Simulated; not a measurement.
Structure of amorphous IGZO (In$_{6}$Ga$_{12}$Zn$_{6}$O$_{33}$) (periodic cell):

```yaml
crystal:
  lattice:
    - [8.98357, 0.00000, 0.00000]
    - [0.00000, 8.98357, 0.00000]
    - [0.00000, 0.00000, 8.98357]
  atoms:
    - { symbol: In, position: [0.19873, 0.35218, 0.18654] }
    - { symbol: In, position: [0.68556, 0.19091, 0.69264] }
    - { symbol: In, position: [0.52536, 0.85681, 0.68503] }
    - { symbol: In, position: [0.99649, 0.65912, 0.93927] }
    - { symbol: In, position: [0.72994, 0.55314, 0.49813] }
    - { symbol: In, position: [0.04675, 0.02495, 0.17633] }
    - { symbol: Ga, position: [0.67595, 0.71967, 0.19048] }
    - { symbol: Ga, position: [0.70785, 0.02026, 0.02208] }
    - { symbol: Ga, position: [0.02825, 0.22615, 0.53221] }
    - { symbol: Ga, position: [0.09986, 0.55155, 0.64350] }
    - { symbol: Ga, position: [0.41870, 0.24735, 0.51291] }
    - { symbol: Ga, position: [0.65730, 0.51434, 0.90727] }
    - { symbol: Ga, position: [0.54152, 0.30069, 0.17172] }
    - { symbol: Ga, position: [0.96453, 0.27677, 0.92226] }
    - { symbol: Ga, position: [0.38511, 0.96317, 0.05932] }
    - { symbol: Ga, position: [0.38250, 0.47799, 0.74365] }
    - { symbol: Ga, position: [0.25248, 0.14750, 0.81707] }
    - { symbol: Ga, position: [0.25384, 0.94890, 0.43738] }
    - { symbol: Zn, position: [0.87827, 0.39665, 0.24083] }
    - { symbol: Zn, position: [0.37748, 0.61814, 0.39881] }
    - { symbol: Zn, position: [0.35023, 0.62477, 0.04186] }
    - { symbol: Zn, position: [0.70754, 0.06728, 0.37314] }
    - { symbol: Zn, position: [0.05324, 0.70288, 0.27417] }
    - { symbol: Zn, position: [0.90433, 0.87196, 0.57285] }
    - { symbol: O, position: [0.76571, 0.65965, 0.00197] }
    - { symbol: O, position: [0.57299, 0.59452, 0.31933] }
    - { symbol: O, position: [0.54194, 0.07048, 0.52498] }
    - { symbol: O, position: [0.86025, 0.09654, 0.54845] }
    - { symbol: O, position: [0.27948, 0.49004, 0.55868] }
    - { symbol: O, position: [0.99395, 0.71283, 0.71026] }
    - { symbol: O, position: [0.06887, 0.22688, 0.74969] }
    - { symbol: O, position: [0.95787, 0.43093, 0.55152] }
    - { symbol: O, position: [0.33426, 0.96011, 0.85221] }
    - { symbol: O, position: [0.77430, 0.35139, 0.84682] }
    - { symbol: O, position: [0.23025, 0.13297, 0.53570] }
    - { symbol: O, position: [0.21686, 0.55180, 0.85464] }
    - { symbol: O, position: [0.86184, 0.60710, 0.29923] }
    - { symbol: O, position: [0.40557, 0.27024, 0.74322] }
    - { symbol: O, position: [0.07959, 0.81188, 0.08190] }
    - { symbol: O, position: [0.99897, 0.43737, 0.05215] }
    - { symbol: O, position: [0.05366, 0.88414, 0.40355] }
    - { symbol: O, position: [0.35594, 0.79877, 0.52866] }
    - { symbol: O, position: [0.52910, 0.11729, 0.06687] }
    - { symbol: O, position: [0.71282, 0.77743, 0.55880] }
    - { symbol: O, position: [0.53597, 0.61299, 0.76748] }
    - { symbol: O, position: [0.03329, 0.23620, 0.31185] }
    - { symbol: O, position: [0.23420, 0.58016, 0.22964] }
    - { symbol: O, position: [0.39127, 0.30721, 0.31283] }
    - { symbol: O, position: [0.59837, 0.37093, 0.56403] }
    - { symbol: O, position: [0.71759, 0.26191, 0.26252] }
    - { symbol: O, position: [0.27912, 0.99520, 0.23539] }
    - { symbol: O, position: [0.74575, 0.91944, 0.20704] }
    - { symbol: O, position: [0.67659, 0.98802, 0.81814] }
    - { symbol: O, position: [0.48874, 0.78454, 0.07823] }
    - { symbol: O, position: [0.49909, 0.44445, 0.02685] }
    - { symbol: O, position: [0.89397, 0.10659, 0.01737] }
    - { symbol: O, position: [0.18524, 0.19140, 0.01698] }
```

Methods: PBE, scalar-relativistic without spin-orbit coupling; r2SCAN, scalar-relativistic without spin-orbit coupling. Neutral PBE cell, which sets geometry, pressure and energy: sampling: a 2×2×2 Γ-centred mesh; Fermi-Dirac width 0.02 eV; no spin polarisation.

A CHGNet melt-quench gave the starting glass, which DFT then relaxed. O atoms were pushed apart under 1.9 Å during the dynamics, to hinder bonds among them. The hot cell started wider than the set density and was brought back towards it in steps. It is the lowest in DFT energy of 2 quenches. It is a model cell: composition and starting density were chosen by hand, and all elements were melted together. No dispersion term was used. Its density started from a set value of 5.78 and ended at 5.60 g/cm³. The quench (nominally 84 K/ps over its main leg) was far faster than any real one, so the model tends to hold more defects than a real film. A cell of this size samples the disorder only roughly. The volume was free in the relaxation, at fixed shape.

Give the pressure, the energy against reference phases and the spacing of the highest filled and lowest empty levels.


- Pressure on a 2×2×2 Γ-centred mesh = 0.15 GPa
- Largest force and stress component on that mesh (the relaxation ran on the zone centre alone) = 0.11 eV/Å and 1.8 GPa
- Energy relative to spinel ZnGa2O4 + bixbyite In2O3 (lowest mix at this level among the phases computed, not always the ambient ones) = 0.167 eV/atom
- Level gap on a 2×2×2 Γ-centred mesh (PBE) = 0.94 eV
- Level gap at the zone centre (PBE) = 0.93 eV
- Level gap at the zone centre (r2SCAN) = 1.39 eV
- Distance between the nearest levels spread over more than a fifth of the atoms or a third of the atoms of their main element (six at least) (PBE, zone centre) = 1.30 eV

At PBE and the zone centre, how localised are the states just below and above the Fermi level (participation number: the atoms over which a state spreads)?

The highest filled state is spread over 5.9 atoms' worth, largest on O44, with weights by element (charge in smoothed Voronoi cells) O 0.87, Zn 0.10, In 0.02. The lowest empty state is spread over 52.3 atoms' worth, largest on In3, with weights by element (charge in smoothed Voronoi cells) O 0.50, Ga 0.20, In 0.18.

At PBE the levels at the filled edge of the gap are localised (band-tail or defect states), and the nearest spread-out levels lie 1.3 eV apart at the zone centre.

Neighbours within In-In 3.12 Å, In-Ga 2.90 Å, In-Zn 2.90 Å, In-O 2.74 Å, Ga-Ga 2.68 Å, Ga-Zn 2.68 Å, Ga-O 2.38 Å, Zn-Zn 2.68 Å, Zn-O 2.34 Å, O-O 1.58 Å count as bonded. Two cations that share two anions don't count as bonded, nor two that share one unless they lie closer than In-In 3.04 Å, In-Ga 2.82 Å, In-Zn 2.82 Å, Ga-Ga 2.61 Å, Ga-Zn 2.61 Å, Zn-Zn 2.61 Å.

Added carriers, by PBE, scalar-relativistic without spin-orbit coupling on the zone centre alone. Charged cells keep the cell fixed and stand in a uniform background, with no image correction, at a width of 0.01 eV; where the count is odd the moment is locked at 1 μB, unless the neutral cell bore moments. Each starts from the undistorted neutral geometry alone. PBE's self-interaction favours spread-out carriers, so it can miss traps that a hybrid finds.

What happens at PBE when the cell takes an extra electron and the atoms relax?

Relaxation lowers the charged cell by 0.01 eV. The largest moves are O30 0.04 Å, O29 0.02 Å, Zn24 0.02 Å, Ga10 0.02 Å. The level that holds the added charge spreads over 52.3 atoms' worth, most on In4 (weight 0.03): a carrier spread over the cell. No bond crosses its cut-off with a change of over 0.15 Å (metal-metal contacts aside). Made neutral again at that geometry, the cell lies +0.01 eV from the neutral start.

What happens at PBE when the cell takes a hole and the atoms relax?

Relaxation lowers the charged cell by 0.14 eV. The largest moves are O26 0.35 Å, In5 0.16 Å, O50 0.14 Å, O44 0.11 Å. The level that was emptied spreads over 4.5 atoms' worth, most on O44 (weight 0.40): a localised (trapped) carrier, which neighbours of that atom can share. No bond crosses its cut-off with a change of over 0.15 Å (metal-metal contacts aside). Made neutral again at that geometry, the cell lies +0.40 eV from the neutral start (a closed shell was imposed there, with levels 0.23 eV apart, so this is an upper bound).
